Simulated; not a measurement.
## fcc Pd (0 0 1) on litharge SnO (0 0 1) (film strained to the substrate, faces as cut)

A periodic stack without vacuum, fcc Pd (0 0 1) on litharge SnO (0 0 1) (film strained to the substrate, faces as cut): substrate slab O6Sn6, film Pd12, surface cells [[0, 1], [-1, 0]] and [[0, -1], [2, 1]], film strained by -1.9 and -1.9 %, faces Sn/Sn and Pd/Pd as cut (like faces can put a slab off its formula).

The start was prepared with a machine-learned potential, and the result is one local minimum, with the in-plane cell held and forces under 0.04 eV/Å; the film can end far from its bulk form.

Method: PBE (plane waves to 420 eV, PAW). Scalar-relativistic, without spin–orbit coupling; the runs are not spin-polarised. Its k-point mesh 8×8×1, Fermi–Dirac width 0.05 eV.

| Quantity | Result |
|---|---|
| interface area | 15.0 Å² |
| period | 26.82 Å |
| gaps between the outermost planes at the two interfaces | 2.00 and 2.00 Å |
| Pd–Sn contacts across the interfaces within 1.22 times the sum of covalent radii | 8, mean 2.79 Å |

```xyz
24
Lattice="3.8675 0.0006 -0.0653 0.0005 3.8675 0.0655 0.5048 1.4329 26.8407" Properties=species:S:1:pos:R:3 pbc="T T T"
O      1.6369     2.3869     2.2244
O      3.5706     4.3204     2.2267
Sn     3.5428     2.4179     0.9956
Sn     1.6556     4.3020     3.4135
O      1.7228     2.3089     7.3131
O      3.6570     4.2433     7.3132
Sn     3.6372     2.3288     6.1221
Sn     1.7425     4.2234     8.5067
O      1.8372     2.1897    12.4117
O      3.7708     4.1234    12.4138
Sn     3.7512     2.2094    11.2243
Sn     1.8547     4.1086    13.6421
Pd     3.8548     2.1133    17.6561
Pd     1.9207     4.0475    17.6860
Pd     1.8840     2.1488    15.6117
Pd     3.8185     4.0839    15.6142
Pd     3.9284     2.0402    21.6987
Pd     1.9952     3.9734    21.7757
Pd     1.9579     2.0764    19.7147
Pd     3.8918     4.0106    19.7034
Pd     4.0002     1.9668    25.8014
Pd     2.0684     3.9026    25.8646
Pd     2.0308     2.0038    23.7573
Pd     3.9653     3.9373    23.7928
```
